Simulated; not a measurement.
Base system: PbI$_{2}$ in the CdI2 type structure (space group P-3m1, No. 164; a = 4.560 Å, c = 7.054 Å).

All numbers come from r2SCAN+rVV10 (plane waves to 500 eV, PAW, no spin-orbit coupling).

For the base:

The band gap is 2.58 eV.

It is then changed as follows: the layers are restacked (one layer a cell, next layer shifted by a/√3 one way, start R-3m; a/√3 is a third of the long diagonal of a hexagonal layer's cell, and shifts in brackets are in units of the in-plane vectors) and relaxed.

Starting cell:

```yaml
crystal:
  lattice:
    - [-2.27996, -3.94900, 0.00000]
    - [-4.55992, 0.00000, 0.00000]
    - [-2.27996, -1.31633, -7.05391]
  atoms:
    - { symbol: I, position: [0.33333, 0.33333, 0.00000] }
    - { symbol: Pb, position: [0.08891, 0.08891, 0.73328] }
    - { symbol: I, position: [0.84448, 0.84448, 0.46657] }
```

Question: Predict the new gap character and band gap.

Answer: The gap character (in this cell's own zone, which can be folded) amounts to direct at T; the band gap grows by 0.02 eV, from 2.58 eV to 2.60 eV.

With I and Pb present, leaving out spin-orbit coupling can change the band edges. Stability against distortions was not tested. Labels are those of the standard path for the cell's own space group.

The program is a quantum-chemistry and plane-wave code.
